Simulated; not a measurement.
Start from AlAs in the zinc blende structure (space group F-43m, No. 216; a = 5.678 Å).

Computed with r2SCAN/PAW, no SOC.

Base values:

The hole mass comes out as 0.14, 0.48, 0.48 mₑ (at Γ) and the volume per atom is 22.88 Å³.

One thing is altered: Sb takes the place of As on all its sites, then cell and atoms are relaxed.

**Question.** What does the calculation give for the hole mass and volume per atom after the change?

**Answer.** The hole mass (degenerate bands, along [100]) becomes 0.11, 0.35, 0.35 mₑ (at Γ) (base: 0.14, 0.48, 0.48 mₑ (at Γ)); the volume per atom increases by 6.59 Å³, from 22.88 Å³ to 29.47 Å³.

Spin-orbit coupling, missing from the scalar runs, can matter with Sb. The levels and masses belong to the bands next to the band gap. Effective masses come from finite differences of ±0.01 Å⁻¹. No phonon test of stability was made.
